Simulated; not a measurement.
A structure of CdI2 on Bi2Se3 (CdI2 octahedral (1T); the planes next to the gap being Se below and I above; layers strained to one cell) off equilibrium:

```yaml
crystal:
  lattice:
    - [4.12556, 0.00000, 0.00000]
    - [-2.06278, 3.57284, 0.00000]
    - [0.00000, 0.00000, 31.94000]
  atoms:
    - { symbol: Se, position: [0.33333, 0.66667, 0.28178] }
    - { symbol: Bi, position: [0.66667, 0.33333, 0.33500] }
    - { symbol: Se, position: [0.00000, 0.00000, 0.39762] }
    - { symbol: Bi, position: [0.33333, 0.66667, 0.46024] }
    - { symbol: Se, position: [0.66667, 0.33333, 0.51346] }
    - { symbol: I, position: [0.33333, 0.66667, 0.61052] }
    - { symbol: Cd, position: [0.00000, 0.00000, 0.66437] }
    - { symbol: I, position: [0.66667, 0.33333, 0.71822] }
```

The numbers are results of PBE (plane waves to 420 eV, PAW), not measurements. Scalar-relativistic, without spin–orbit coupling. Its k-point mesh 9×9×1, Fermi–Dirac width 0.01 eV. A dipole correction is on.

### Question
What forces act on the atoms (eV/Å, in the order given)?

### Answer
```json
[
 {"atom": "Se1", "Fx": "0.000", "Fy": "0.000", "Fz": "0.709"},
 {"atom": "Bi2", "Fx": "0.000", "Fy": "0.000", "Fz": "-0.568"},
 {"atom": "Se3", "Fx": "0.000", "Fy": "0.000", "Fz": "0.001"},
 {"atom": "Bi4", "Fx": "0.000", "Fy": "0.000", "Fz": "0.492"},
 {"atom": "Se5", "Fx": "0.000", "Fy": "0.000", "Fz": "-0.791"},
 {"atom": "I6", "Fx": "0.000", "Fy": "0.000", "Fz": "-0.336"},
 {"atom": "Cd7", "Fx": "0.000", "Fy": "0.000", "Fz": "0.015"},
 {"atom": "I8", "Fx": "0.000", "Fy": "0.000", "Fz": "0.478"}
]
```
